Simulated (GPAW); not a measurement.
## Converging shifted k-point meshes: PbI2 (P3m1, 3 atoms in the cell)

```
PbI2
1.0
    2.29140    -3.96882     0.00000
    2.29140     3.96882     0.00000
    0.00000     0.00000     7.01490
Pb I
1 2
Direct
  0.00000   0.00000   0.00713
  0.33333   0.66667   0.26800
  0.66667   0.33333   0.73200
```

Level of theory: PBE, GPAW PAW datasets PBE (gpaw-data 1.0.1) (plane waves; GPAW).

Base settings: mode = pw; ecut = 550 eV; xc = PBE; kpts = 3 3 2; mesh shift (steps) = 0 0 0; occupations.name = fermi-dirac; occupations.width = 0.01 eV; nbands = -4; convergence.forces = 0.001 eV/Å; convergence.bands = -2.

In this ladder: kpts_shift = 0.5 0.5 0.5.

Only quantities that move along the ladder and can be compared are tabulated. The forces don't settle smoothly: they still scatter by up to 0.004 eV/Å on meshes where the energy has converged, so differences of a few thousandths are no trend.

The count of work is k-points × plane waves × bands × iterations; it is no time. 

The starting cell has typed, rounded lattice constants, without a prior relaxation at this level. Its lattice was rescaled by up to half a per cent. One atom was moved a little off its site on purpose.

Steps (kpts): 2 2 1; 2 2 2; 3 3 2; 4 4 2; 4 4 3; 5 5 3; 6 6 4; 7 7 4; 8 8 5; 10 10 6; 11 11 6; 13 13 8; 16 16 9.

Q: What is the coarsest kpts that holds the free energy within 5 meV/atom of the last step, with all finer ones?

A: 3 3 2, at 0.011 of the last step's count of work; the step before is off by 23 meV/atom.

Q: What is the coarsest kpts that holds the pressure within 0.05 GPa of the last step, with all finer ones?

A: 3 3 2, at 0.011 of the last step's count of work; the step before is off by 0.17 GPa.

```tsv
kpts	free energy less the last step's (meV/atom)	pressure (GPa)	largest difference of a force vector from the last step's (eV/Å)	count of work / last
2 2 1	10.53	1.24	0.020	0.0034
2 2 2	-22.51	0.85	0.076	0.0053
3 3 2	-0.74	1.04	0.007	0.011
4 4 2	-0.84	1.02	0.006	0.018
4 4 3	-0.50	1.02	0.006	0.031
5 5 3	-0.17	1.01	0.011	0.039
6 6 4	-0.04	1.02	0.001	0.068
7 7 4	-0.01	1.02	0.002	0.091
8 8 5	0.00	1.02	0.002	0.15
10 10 6	0.00	1.02	0.000	0.27
11 11 6	0.00	1.02	0.004	0.39
13 13 8	0.00	1.03	0.002	0.59
16 16 9	0.00	1.02	0.000	1.0
```
